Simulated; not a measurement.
**Short convergence ladders for Ba (Im-3m, 1 atom in the cell)**

```xyz
1
Lattice="-2.4975 2.4975 2.4975 2.4975 -2.4975 2.4975 2.4975 2.4975 -2.4975" Properties=species:S:1:pos:R:3 pbc="T T T"
Ba     0.0000     0.0000     0.0000
```

Base method: PBE (plane waves, PAW).

Base settings: basis.ecutwfc = 420 eV; kpoints.mp_grid.grid = 9 9 9; hamiltonian.xc = pbe; hamiltonian.pseudopotentials = {kind: paw} (the program's default PAW files); scf.occupations.method = gaussian; scf.occupations.width = 0.1 eV.

The count of work is k-points × plane waves × bands × iterations; it is no time. 

**The width of Fermi-Dirac smearing**

In this ladder: kpoints.mp_grid.grid = 15 15 15; scf.occupations.method = fermi_dirac.

Narrow widths need finer meshes than wide ones, so the last steps can hold mesh noise.

Only quantities that move along the ladder and can be compared are tabulated; pressure is left out, as mesh noise can rule it at narrow widths, and the force on the single atom is zero by symmetry.

```tsv
scf.occupations.width	free energy less the last step's (meV/atom)	energy extrapolated to zero width less the last step's (meV/atom)
1 eV	-2300.07	-362.26
0.5 eV	-662.28	-26.58
0.3 eV	-230.52	17.87
0.2 eV	-91.08	11.86
0.1 eV	-15.92	1.24
0.05 eV	0.00	0.00
```

Widest scf.occupations.width that holds the free energy within 5 meV/atom: not settled: the last two steps still differ by 16 meV/atom, over half the tolerance, so the ladder does not show it.

Widest scf.occupations.width that holds the energy extrapolated to zero width within 2 meV/atom: not settled: the last two steps still differ by 1.2 meV/atom, over half the tolerance, so the ladder does not show it.

The extrapolation to zero width removes most of the smearing's effect on the energy.

**The width of Methfessel-Paxton smearing**

In this ladder: kpoints.mp_grid.grid = 15 15 15; scf.occupations.method = methfessel_paxton.

Narrow widths need finer meshes than wide ones, so the last steps can hold mesh noise.

Only quantities that move along the ladder and can be compared are tabulated; pressure is left out, as mesh noise can rule it at narrow widths, and the force on the single atom is zero by symmetry.

```csv
scf.occupations.width,free energy less the last step's (meV/atom)
1 eV,30.38
0.5 eV,13.36
0.3 eV,2.33
0.2 eV,0.94
0.1 eV,0.22
0.05 eV,0.00
```

Widest scf.occupations.width that holds the free energy within 0.5 meV/atom of the last step, with all finer ones: 0.1 eV; the step before is off by 0.94 meV/atom.

**The mesh under tetrahedron occupations**

In this ladder: scf.occupations.method = tetrahedron; scf.occupations.width = default.

Only quantities that move along the ladder and can be compared are tabulated.

| kpoints.mp_grid.grid | free energy less the last step's (meV/atom) | pressure (GPa) | count of work / last |
|---|---|---|---|
| 4 4 4 | 10.71 | 0.43 | 0.024 |
| 5 5 5 | -0.20 | 0.25 | 0.030 |
| 6 6 6 | 5.56 | 0.38 | 0.049 |
| 7 7 7 | 4.53 | 0.21 | 0.061 |
| 9 9 9 | 0.09 | 0.19 | 0.11 |
| 11 11 11 | -0.74 | 0.17 | 0.17 |
| 14 14 14 | -0.07 | 0.16 | 0.32 |
| 17 17 17 | 0.07 | 0.15 | 0.50 |
| 22 22 22 | 0.00 | 0.14 | 1.0 |

Coarsest kpoints.mp_grid.grid that holds the pressure within 0.2 GPa of the last step, with all finer ones: 7 7 7, at 0.061 of the last step's count of work; the step before is off by 0.24 GPa.

Coarsest kpoints.mp_grid.grid that holds the free energy within 0.5 meV/atom of the last step, with all finer ones: 14 14 14, at 0.32 of the last step's count of work; the step before is off by 0.74 meV/atom.

On the base run: the starting cell has typed, rounded lattice constants, without a prior relaxation at this level. Its lattice was rescaled by up to half a per cent. The program's pressure includes its estimate of the finite-basis (Pulay) stress.

Left out of this page: 4 runs of the series outside the window shown, repeating another row's setting, or not comparable.

Keys are those of the program.
